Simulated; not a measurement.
Cell and atoms of molten hafnia (Hf16O32): The frame is taken from the liquid, at a set temperature of 3300 K (mean kinetic temperature of the stretch 3343 K), run with the CHGNet potential and a short-range wall. O atoms were pushed apart under 1.9 Å during the dynamics, to hinder bonds among them. The volume is set by the preparation, not predicted. It is a model cell: composition and starting density were chosen by hand, and all elements were melted together. The stretch lasted under a few ps.

```xyz
48
Lattice="8.7464 0.0000 0.0000 0.0000 8.7464 0.0000 0.0000 0.0000 8.7464" Properties=species:S:1:pos:R:3 pbc="T T T"
Hf     6.0704     3.6050     4.3142
Hf     5.8555     0.3325     2.4079
Hf     6.5777     1.8111     7.8433
Hf     8.2154     7.4327     8.5852
Hf     8.7209     4.0317     1.2375
Hf     2.3732     8.0489     1.6367
Hf     2.5410     4.5751     3.7840
Hf     2.8175     6.5768     7.3246
Hf     6.1589     5.4844     6.4067
Hf     3.1131     0.5950     4.9748
Hf     8.6653     6.8015     4.2934
Hf     5.3619     5.4486     0.8466
Hf     0.6645     3.3505     6.2020
Hf     3.6619     2.9718     7.1737
Hf     1.0641     1.2682     0.0967
Hf     0.1365     1.1525     3.2848
O      0.5214     8.6354     1.3305
O      4.6207     4.9182     3.0261
O      4.4720     1.0409     6.9858
O      1.6843     4.8374     5.8480
O      2.1755     0.9828     2.6592
O      1.3078     8.6344     4.7793
O      7.6732     0.2226     7.7590
O      1.9144     1.8678     6.9416
O      4.2409     7.5879     0.8132
O      2.8122     4.7377     8.2609
O      1.8712     4.1848     2.1046
O      6.8484     1.8330     3.6746
O      5.3112     6.6082     7.7643
O      4.3442     0.9290     3.5110
O      3.1240     1.0308     0.5282
O      5.7234     3.5846     0.0977
O      7.8262     6.4713     6.4194
O      6.1675     1.5293     1.0367
O      3.6456     7.1583     5.2774
O      8.6177     1.8261     1.5142
O      1.6235     7.7564     8.2532
O      0.3158     3.1373     4.0110
O      7.1994     3.1208     6.1809
O      4.8775     3.9059     5.7266
O      6.6915     7.2399     0.8645
O      8.4110     2.8175     8.3531
O      0.0699     5.3115     8.5513
O      2.8249     2.9718     4.9433
O      7.1327     5.0281     2.2922
O      7.3820     8.1328     3.4336
O      6.8934     5.8573     4.5338
O      1.7934     6.7658     3.2157
```

Method: PBE, scalar-relativistic without spin-orbit coupling (plane waves to 420 eV, PAW). Sampling: one k-point at (1/4, 1/4, 1/4); Fermi-Dirac width 0.1 eV; no spin polarisation.

Q: What static pressure (without the ions' kinetic part) does the frame have on this sampling and cutoff?

A: -1.23 GPa

Q: Which atoms bear the largest forces, and how large is the r.m.s. force component?

A: Hf1 (7.27 eV/Å along [0.48, -0.01, -0.88]), Hf4 (6.28 eV/Å along [0.26, -0.96, 0.04]), O17 (6.13 eV/Å along [-0.48, -0.87, 0.10]), O36 (5.10 eV/Å along [-0.16, 0.90, 0.40]), O20 (5.01 eV/Å along [0.12, 0.99, -0.05]), Hf6 (4.89 eV/Å along [0.97, -0.11, 0.24]), Hf15 (4.65 eV/Å along [0.79, 0.21, -0.57]), O23 (4.48 eV/Å along [0.10, 0.80, -0.59]). The r.m.s. component is 2.01 eV/Å.
